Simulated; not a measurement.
Structure of amorphous carbon (C$_{80}$) (periodic cell):

```
C
1.0
    8.48983     0.00000     0.00000
    0.00000     8.48983     0.00000
    0.00000     0.00000     8.48983
C
80
Direct
  0.41403   0.15213   0.46078
  0.89224   0.93593   0.49014
  0.55803   0.35385   0.37540
  0.98976   0.93489   0.04295
  0.74106   0.91363   0.21756
  0.12733   0.08808   0.49440
  0.73884   0.72118   0.50903
  0.20878   0.04688   0.84897
  0.01148   0.99652   0.57882
  0.71944   0.93825   0.90698
  0.57476   0.07076   0.43852
  0.22878   0.42826   0.09973
  0.67686   0.05081   0.57049
  0.30999   0.30989   0.79482
  0.47326   0.64916   0.38573
  0.29581   0.00319   0.70477
  0.04346   0.73370   0.82733
  0.75598   0.88467   0.58861
  0.45449   0.79973   0.84348
  0.73196   0.37711   0.17147
  0.52673   0.64957   0.80897
  0.05345   0.60259   0.95105
  0.16815   0.26261   0.06057
  0.46407   0.82190   0.03086
  0.12432   0.70308   0.65468
  0.28263   0.72947   0.62039
  0.56886   0.90174   0.92172
  0.12217   0.58675   0.36933
  0.79533   0.43981   0.47801
  0.37392   0.17204   0.27727
  0.90705   0.53511   0.99124
  0.55852   0.40436   0.95052
  0.46372   0.04291   0.20661
  0.46221   0.32583   0.23713
  0.54511   0.68090   0.11048
  0.09539   0.85045   0.16522
  0.93081   0.26577   0.84950
  0.95439   0.98723   0.75101
  0.39596   0.61016   0.54498
  0.62783   0.70767   0.37848
  0.81038   0.87987   0.75936
  0.85595   0.60259   0.51051
  0.75368   0.17389   0.64712
  0.05592   0.43630   0.64810
  0.81181   0.96722   0.05515
  0.60571   0.01813   0.28536
  0.67092   0.74784   0.22467
  0.46758   0.33631   0.51817
  0.93083   0.09886   0.09535
  0.08612   0.14360   0.33885
  0.47928   0.34889   0.81436
  0.61443   0.58218   0.94312
  0.06463   0.92724   0.87914
  0.86277   0.72877   0.81656
  0.87089   0.96367   0.32935
  0.31819   0.44071   0.52986
  0.33679   0.45409   0.23318
  0.97977   0.25683   0.02320
  0.03493   0.59181   0.54508
  0.87748   0.39552   0.07777
  0.35404   0.85212   0.71641
  0.37609   0.93264   0.12887
  0.56297   0.40100   0.66444
  0.87211   0.14004   0.76468
  0.91983   0.38462   0.72783
  0.23329   0.46823   0.37726
  0.42880   0.60790   0.23239
  0.16088   0.57192   0.07557
  0.94796   0.09376   0.26834
  0.12854   0.67853   0.21055
  0.23217   0.19606   0.90788
  0.51900   0.57488   0.66899
  0.22323   0.38820   0.67255
  0.28139   0.08092   0.55229
  0.75330   0.35561   0.63042
  0.20738   0.14942   0.21330
  0.78641   0.62390   0.91471
  0.71450   0.38782   0.34414
  0.21892   0.95789   0.16917
  0.58319   0.34662   0.10628
```

The numbers are results of PBE-D3(BJ), scalar-relativistic without spin-orbit coupling (plane waves to 420 eV, PAW), not measurements. Neutral PBE cell, which sets geometry, pressure and energy: sampling: a 2×2×2 Γ-centred mesh; Fermi-Dirac width 0.05 eV; no spin polarisation.

A CHGNet melt-quench gave the starting glass, which DFT then relaxed. The hot cell started wider than the set density and was brought back towards it in steps. It is the lowest in DFT energy of 2 quenches. It is a model cell: composition and starting density were chosen by hand, and all elements were melted together. The geometry includes D3(BJ) dispersion. A short ab initio anneal came between quench and relaxation. Its density started from a set value of 3.03 and ended at 2.61 g/cm³. The quench (nominally 1600 K/ps over its main leg) was far faster than any real one, so the model tends to hold more defects than a real film. A cell of this size samples the disorder only roughly. The volume was free in the relaxation, at fixed shape.

**Question.** Give the pressure, the energy against reference phases and the spacing of the highest filled and lowest empty levels.

**Answer.** 
The pressure on a 2×2×2 Γ-centred mesh is 0.02 GPa. The largest force and stress component on that mesh (the relaxation ran on one k-point at (1/4, 1/4, 1/4)) is 0.22 eV/Å and 7.6 GPa and the energy relative to graphite (lowest mix at this level among the phases computed, not always the ambient ones) is 0.754 eV/atom. The gap on a 2×2×2 Γ-centred mesh (PBE) comes out as within the smearing (under twice its width).

**Question.** At PBE and the zone centre, how localised are the states just below and above the Fermi level (participation number: the atoms over which a state spreads)?

**Answer.** The highest filled state is spread over 17.3 atoms' worth, largest on C29, with weights by element (charge in smoothed Voronoi cells) C 1.00. The lowest empty state is spread over 19.9 atoms' worth, largest on C70, with weights by element (charge in smoothed Voronoi cells) C 1.00.

The levels at the Fermi energy are partly filled. A closed spacing in one fast-quenched cell at PBE doesn't show the material to be a metal.

Bonds are counted up to C-C 1.83 Å.
